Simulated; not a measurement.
**LaNiO3: response to strain**

Take LaNiO3 in the cubic perovskite structure (space group Pm-3m, No. 221; non-magnetic; a cell from a computed database, its experimental status unchecked) as the base.

```yaml
crystal:
  lattice:
    - [3.78087, 0.00000, 0.00000]
    - [0.00000, 3.78087, 0.00000]
    - [0.00000, 0.00000, 3.78087]
  atoms:
    - { symbol: La, position: [0.50000, 0.50000, 0.50000] }
    - { symbol: Ni, position: [0.00000, 0.00000, 0.00000] }
    - { symbol: O, position: [0.50000, 0.00000, 0.00000] }
    - { symbol: O, position: [0.00000, 0.50000, 0.00000] }
    - { symbol: O, position: [0.00000, 0.00000, 0.50000] }
```

Cartesian axes are those of the cell as printed.

Strains are applied to the cell and any free atomic positions relax; under biaxial strain the out-of-plane vector relaxes too.

Calculations: plane-wave PAW DFT at the PBEsol level (unnamed code 420 eV), no spin-orbit coupling.

Notes on the quantities. energy relative to the base: free energy F; pressure: mean of the normal stresses, compression positive.

| change | energy relative to the base | shortest interatomic distance | pressure | space group |
|---|---|---|---|---|
| base | 0 meV/atom | 1.890 Å | 0.0 GPa | Pm-3m (No. 221) |
| biaxial strain −1.47 %, plane normal [001], relaxed out of plane | +6.3 meV/atom | 1.863 Å | 4.4 GPa | P4/mmm (No. 123) |
| isotropic strain +2.64 % | +40 meV/atom | 1.940 Å | -13.6 GPa | Pm-3m (No. 221) |
| isotropic strain +3.68 % | +75 meV/atom | 1.960 Å | -17.6 GPa | Pm-3m (No. 221) |
| tensor shear ε_xz = −2.39 % | +7.2 meV/atom | 1.890 Å | 0.3 GPa | Cmmm (No. 65) |

Without a gap, meshes like the base's 12×12×12 leave anisotropic stresses uncertain by several tenths of a GPa, and small strain energies with them. No phonon test of stability was made. Seeded moments were not kept for the base. No Hubbard U is applied and the magnetic state is the run's own (LaNiO3 not spin-polarised; LaNiO3 non-magnetic); other magnetic orders, which need larger cells, were not tried and can change the gap. All final runs are without spin polarisation. An odd electron count without spin: LaNiO3. Many cubic perovskites are stable only at high temperature; tilts and polar distortions were not tested.
